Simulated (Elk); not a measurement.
Elk run on Na (Im-3m, 1 atom in the cell): self-consistent single point.

Level of theory: PBE, all-electron FP-LAPW, Elk's shipped species files, default APW+lo basis (Elk).

```yaml
crystal:
  lattice:
    - [-2.14065, 2.14065, 2.14065]
    - [2.14065, -2.14065, 2.14065]
    - [2.14065, 2.14065, -2.14065]
  atoms:
    - { symbol: Na, position: [0.00000, 0.00000, 0.00000] }
```

Reference input (self-consistent single point, DFT, PBE, all-electron FP-LAPW, Elk's shipped species files, default APW+lo basis): xctype = 20; rgkmax = 7; stype = 3; swidth = 0.00367493 Ha; ngridk = 11 11 11. This run's input differs from it in these lines:

```diff
@@ -14,2 +14,8 @@
   0.00367493
+
+epspot
+  3.7e-16
+
+epsengy
+  3.7e-14
```

Output (repeated stretches shortened):

```
│ Self-consistent loop started │
│ Loop number : 1 │
 total energy                :     -162.622483940
│ Loop number : 2 │
 total energy                :     -162.620495663
RMS change in Kohn-Sham potential (target) :    1.071820192     (  0.3700000000E-15)
Absolute change in total energy (target)   :   0.1988276682E-02 (  0.3700000000E-13)
│ Loop number : 3 │
 total energy                :     -162.542690687
RMS change in Kohn-Sham potential (target) :   0.5728377065     (  0.3700000000E-15)
Absolute change in total energy (target)   :   0.7830204574E-01 (  0.3700000000E-13)
│ Loop number : 4 │
   [... lines left out ...]
Absolute change in total energy (target)   :   0.1068599431E-08 (  0.3700000000E-13)
│ Loop number : 198 │
 total energy                :     -162.465231158
RMS change in Kohn-Sham potential (target) :   0.1482413008E-08 (  0.3700000000E-15)
Absolute change in total energy (target)   :   0.1428958285E-08 (  0.3700000000E-13)
│ Loop number : 199 │
 total energy                :     -162.465231157
RMS change in Kohn-Sham potential (target) :   0.4601904064E-09 (  0.3700000000E-15)
Absolute change in total energy (target)   :   0.9056009276E-09 (  0.3700000000E-13)
│ Loop number : 200 │
Reached self-consistent loops maximum

Energies :
 Fermi                       :     0.706806687073E-02
 total energy                :     -162.465231158

Density of states at Fermi energy :    11.49377906
 (states/Hartree/unit cell)

Estimated indirect band gap :   0.4832199138E-02
 from k-point     32 to k-point     37
Estimated direct band gap   :   0.1068744614
 at k-point     32

Charges :
 core                        :    2.000000000
 valence                     :    9.000000000
 interstitial                :   0.9634549334
 muffin-tins (core leakage)
  species :    1 (Na)
   atom    1                 :    10.03654507     (  0.6661338148E-15)
 total in muffin-tins        :    10.03654507
 total calculated charge     :    10.99962920
 total charge                :    11.00000000
 error                       :   0.3708011702E-03

│ Self-consistent loop stopped │
```

The run ended unconverged after 200 iterations, because both targets are too tight for double-precision rounding. The total energy itself had settled far more closely than practical work needs.

Na is a metal: the estimated band gaps in the log only reflect the spacing of levels on the finite k-mesh, and aren't real gaps.

The starting cell has typed, rounded lattice constants, without a prior relaxation at this level. Its lattice was rescaled by up to half a per cent. Values depend on the basis (sphere radii, cutoffs, local orbitals), which need not be converged.

Cost on one core of a shared machine: roughly 80 s.
